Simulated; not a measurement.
Data:

```yaml
crystal:
  lattice:
    - [3.84928, 0.00000, 0.00000]
    - [-1.92464, 3.33357, 0.00000]
    - [1.92464, 1.11119, 3.14292]
  atoms:
    - { symbol: Si, position: [0.50000, 0.75000, 0.75000] }
    - { symbol: Si, position: [0.00000, 0.00000, 0.00000] }
```

Space group of this cell: Fd-3m, diamond. The cell is taken as given.

Computed with r2SCAN (plane waves, PAW).

The current runs along the normal of the first two printed vectors; no spin-orbit coupling. Scaled by the factor s: all lengths (ions clamped). Meshes 12×12×12 and 12×12 across the current in all rows.

| s | mean pressure (GPa) | band gap (eV) |
|---|---|---|
| 0.98 | 6.7 | ? |
| 1.00 | 0.0 | 0.77 |
| 1.02 | -5.1 | 0.87 |

Problem. Take the slope of the band gap against ln s from the two given rows, extrapolate to s = 0.98, and say what the run there gives.

Solution. Slope = (0.87 − 0.77) / ln 1.02 = 5.05 eV. The line gives 0.77 + (5.05) × ln 0.98 = 0.67 eV. The run gives 0.66 eV, about 0.01 eV under the line.
